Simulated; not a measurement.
Consider this model of amorphous IGZO (In₉Ga₉Zn₉O₃₇). The frame is taken from the quench, at a set temperature of 300 K (mean kinetic temperature of the stretch 319 K), run with the CHGNet potential and a short-range wall. O atoms were pushed apart under 1.9 Å during the dynamics, to hinder bonds among them. The volume is set by the preparation, not predicted. It is a model cell: composition and starting density were chosen by hand, and all elements were melted together. Formal charges leave 2 holes over. Levels lie close to the Fermi energy in this frame, and no moments were tried. The stretch lasted under a few ps.

```yaml
crystal:
  lattice:
    - [9.31515, 0.00000, 0.00000]
    - [0.00000, 9.31515, 0.00000]
    - [0.00000, 0.00000, 9.31515]
  atoms:
    - { symbol: In, position: [0.02782, 0.44460, 0.22262] }
    - { symbol: In, position: [0.12113, 0.50733, 0.87694] }
    - { symbol: In, position: [0.46252, 0.68661, 0.97955] }
    - { symbol: In, position: [0.22691, 0.88283, 0.70769] }
    - { symbol: In, position: [0.52910, 0.69159, 0.57900] }
    - { symbol: In, position: [0.52244, 0.40036, 0.81620] }
    - { symbol: In, position: [0.10331, 0.12352, 0.00936] }
    - { symbol: In, position: [0.40768, 0.38679, 0.15178] }
    - { symbol: In, position: [0.50045, 0.09414, 0.52282] }
    - { symbol: Ga, position: [0.85907, 0.90050, 0.07883] }
    - { symbol: Ga, position: [0.45706, 0.05152, 0.13591] }
    - { symbol: Ga, position: [0.04054, 0.80107, 0.38614] }
    - { symbol: Ga, position: [0.85215, 0.95711, 0.63729] }
    - { symbol: Ga, position: [0.22965, 0.20950, 0.34920] }
    - { symbol: Ga, position: [0.26783, 0.50679, 0.50648] }
    - { symbol: Ga, position: [0.75288, 0.26874, 0.07468] }
    - { symbol: Ga, position: [0.16190, 0.76329, 0.07771] }
    - { symbol: Ga, position: [0.78380, 0.71201, 0.83081] }
    - { symbol: Zn, position: [0.82712, 0.27852, 0.74830] }
    - { symbol: Zn, position: [0.17152, 0.22250, 0.67481] }
    - { symbol: Zn, position: [0.70129, 0.86093, 0.37147] }
    - { symbol: Zn, position: [0.54303, 0.02421, 0.82379] }
    - { symbol: Zn, position: [0.63120, 0.38625, 0.45300] }
    - { symbol: Zn, position: [0.88513, 0.20089, 0.44617] }
    - { symbol: Zn, position: [0.72374, 0.58169, 0.18773] }
    - { symbol: Zn, position: [0.38025, 0.77484, 0.32168] }
    - { symbol: Zn, position: [0.90468, 0.57696, 0.56403] }
    - { symbol: O, position: [0.45792, 0.47178, 0.58315] }
    - { symbol: O, position: [0.28968, 0.16131, 0.14943] }
    - { symbol: O, position: [0.25733, 0.42234, 0.31969] }
    - { symbol: O, position: [0.15307, 0.42788, 0.66551] }
    - { symbol: O, position: [0.03829, 0.87563, 0.57988] }
    - { symbol: O, position: [0.85178, 0.10802, 0.07252] }
    - { symbol: O, position: [0.59592, 0.62603, 0.79094] }
    - { symbol: O, position: [0.92935, 0.59297, 0.76917] }
    - { symbol: O, position: [0.24614, 0.72208, 0.87771] }
    - { symbol: O, position: [0.33589, 0.42123, 0.93373] }
    - { symbol: O, position: [0.05828, 0.33210, 0.00211] }
    - { symbol: O, position: [0.95254, 0.14719, 0.65093] }
    - { symbol: O, position: [0.03263, 0.60114, 0.39759] }
    - { symbol: O, position: [0.29103, 0.71439, 0.52004] }
    - { symbol: O, position: [0.59462, 0.66743, 0.34163] }
    - { symbol: O, position: [0.02557, 0.60801, 0.07767] }
    - { symbol: O, position: [0.49534, 0.95561, 0.31916] }
    - { symbol: O, position: [0.49880, 0.26842, 0.34900] }
    - { symbol: O, position: [0.80376, 0.39410, 0.22437] }
    - { symbol: O, position: [0.88057, 0.88260, 0.27718] }
    - { symbol: O, position: [0.46471, 0.90398, 0.67439] }
    - { symbol: O, position: [0.54691, 0.21229, 0.05562] }
    - { symbol: O, position: [0.76895, 0.91077, 0.82479] }
    - { symbol: O, position: [0.47175, 0.91307, 0.99106] }
    - { symbol: O, position: [0.81417, 0.38220, 0.53911] }
    - { symbol: O, position: [0.22158, 0.07423, 0.82132] }
    - { symbol: O, position: [0.03825, 0.23042, 0.31234] }
    - { symbol: O, position: [0.03299, 0.89841, 0.00361] }
    - { symbol: O, position: [0.56725, 0.19683, 0.71717] }
    - { symbol: O, position: [0.72849, 0.35369, 0.88870] }
    - { symbol: O, position: [0.56761, 0.51018, 0.06178] }
    - { symbol: O, position: [0.74002, 0.05552, 0.49236] }
    - { symbol: O, position: [0.74557, 0.74230, 0.03751] }
    - { symbol: O, position: [0.27847, 0.12383, 0.51337] }
    - { symbol: O, position: [0.75993, 0.75441, 0.56583] }
    - { symbol: O, position: [0.18237, 0.86830, 0.26295] }
    - { symbol: O, position: [0.32544, 0.65300, 0.15378] }
```

Method: PBE, scalar-relativistic without spin-orbit coupling (plane waves to 420 eV, PAW). Sampling: the zone centre alone; Fermi-Dirac width 0.02 eV; no spin polarisation. One k-point is coarse where levels lie close to the Fermi energy, as here: forces can move by some tenths of an eV/Å on a denser mesh.

What static pressure (without the ions' kinetic part) does the frame have on this sampling and cutoff?

1.07 GPa

Give the DFT forces beside those of the CHGNet potential, and the mean absolute difference of the components.


```csv
atom,Fx,Fy,Fz,Fx CHGNet,Fy CHGNet,Fz CHGNet
In1,0.33,-0.47,0.13,0.41,-0.50,0.05
In2,-0.06,0.86,0.02,-0.04,0.68,0.12
In3,0.33,1.15,-0.84,0.32,0.67,-0.42
In4,0.45,-0.77,-0.11,0.44,-0.72,-0.11
In5,0.47,0.62,0.73,0.53,0.57,0.48
In6,-0.10,-0.39,-0.47,-0.15,-0.12,-0.31
In7,-0.49,-1.33,0.09,-0.46,-1.07,0.14
In8,0.34,-0.31,-0.23,0.42,-0.24,-0.32
In9,0.75,-0.19,-0.82,0.81,-0.21,-0.86
Ga10,-1.55,0.98,0.36,-1.36,0.72,0.26
Ga11,0.78,-0.64,0.39,0.69,-0.60,0.41
Ga12,-0.12,0.68,-0.12,0.08,0.70,-0.42
Ga13,0.25,-0.28,0.58,0.11,-0.27,0.34
Ga14,0.16,-0.07,-1.28,0.21,-0.07,-1.12
Ga15,-0.63,0.61,1.04,-0.52,0.46,0.75
Ga16,-1.75,0.68,-0.66,-1.42,0.44,-0.44
Ga17,-0.22,-0.64,0.31,-0.06,-0.40,0.50
Ga18,-0.59,-0.66,0.64,-0.37,-0.57,0.45
Zn19,1.08,-0.89,-2.03,0.94,-0.62,-1.70
Zn20,-0.36,-0.71,0.38,-0.34,-0.71,0.41
Zn21,-0.35,0.17,0.08,-0.30,-0.06,-0.06
Zn22,0.51,-0.53,1.40,0.59,-0.53,1.29
Zn23,-0.54,0.02,-0.14,-0.59,0.04,-0.26
Zn24,0.35,0.07,-0.18,0.26,0.06,-0.08
Zn25,-0.54,0.80,-0.69,-0.56,0.85,-0.42
Zn26,-0.58,-0.03,-0.59,-0.49,-0.05,-0.58
Zn27,-0.01,-0.22,-0.04,-0.13,-0.12,-0.15
O28,0.37,-0.32,-0.24,0.06,-0.17,-0.01
O29,-0.93,0.04,1.24,-0.78,0.10,1.32
O30,-0.61,-0.63,0.80,-0.70,-0.52,0.97
O31,0.69,-0.18,-1.54,0.70,-0.13,-1.40
O32,-0.59,-0.14,-0.48,-0.50,-0.07,-0.29
O33,1.02,-1.55,-0.28,0.90,-1.08,-0.33
O34,-0.21,0.37,0.29,-0.12,0.36,0.17
O35,-0.18,0.32,0.32,-0.20,0.37,0.45
O36,-0.21,-0.02,-0.06,-0.24,-0.12,-0.08
O37,-0.34,0.24,-0.21,-0.45,0.19,-0.40
O38,-0.62,0.51,0.29,-0.65,0.41,0.30
O39,0.06,0.33,0.86,0.15,0.10,0.83
O40,-0.36,-0.15,0.59,-0.19,-0.12,0.54
O41,0.84,-0.73,-0.34,0.76,-0.61,-0.04
O42,-0.35,0.25,0.57,-0.32,0.15,0.61
O43,0.72,0.75,-0.59,0.47,0.60,-0.56
O44,0.29,0.24,-0.26,0.19,0.42,-0.36
O45,0.35,0.06,0.29,0.20,-0.04,0.41
O46,-0.48,0.11,-0.12,-0.44,-0.01,-0.24
O47,0.51,-0.70,0.92,0.48,-0.61,0.75
O48,-0.66,-0.30,-1.44,-0.60,-0.29,-1.30
O49,1.14,-0.22,0.49,0.84,-0.23,0.33
O50,0.51,1.05,-1.57,0.47,1.04,-1.31
O51,0.02,0.88,0.36,0.03,0.88,0.28
O52,-0.64,0.41,0.28,-0.55,0.35,0.18
O53,-0.16,0.77,-0.29,-0.07,0.77,-0.34
O54,-0.31,-0.08,0.20,-0.13,-0.07,0.18
O55,2.22,0.84,-0.96,1.86,0.76,-0.88
O56,-0.16,0.04,-0.37,-0.28,-0.07,-0.40
O57,0.58,0.63,1.68,0.62,0.57,1.56
O58,0.52,-0.23,0.55,0.62,-0.11,0.24
O59,-0.68,-0.80,-0.11,-0.58,-0.76,0.01
O60,-0.09,-0.70,0.26,-0.22,-0.75,0.16
O61,-0.47,-0.04,0.66,-0.53,0.09,0.44
O62,0.01,0.23,0.01,0.18,0.27,0.23
O63,0.42,-0.19,-0.18,0.07,-0.15,-0.03
O64,-0.12,0.43,0.40,-0.06,0.20,0.06
```
(forces in eV/Å)
Mean absolute difference 0.116 eV/Å against an r.m.s. DFT component of 0.65 eV/Å.
